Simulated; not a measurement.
The (101) surface of NbP in its 1x1 cell (cut with top plane Nb, bottom plane Nb), outermost plane spacing 0.54 Å in the ideal cut (one of several cuts of this face)

Calculation: r2SCAN, at the PBE geometry (plane waves to 500 eV, PAW).

Model: 16-atom slab, Nb8P8, 12.0 Å thick at the start, 12x7x1 mesh, Fermi-Dirac 0.1 eV, dipole correction, single point; on the structure that PBE left under its start's symmetry; no spin, no spin-orbit, no U.

```
Item                                                            Result
-----------------------------------------  ---------------------------
surface energy (mean of two unlike faces)                    3.00 J/m²
work function of the top face                                  3.67 eV
cost                                       very roughly 8 core-minutes
```
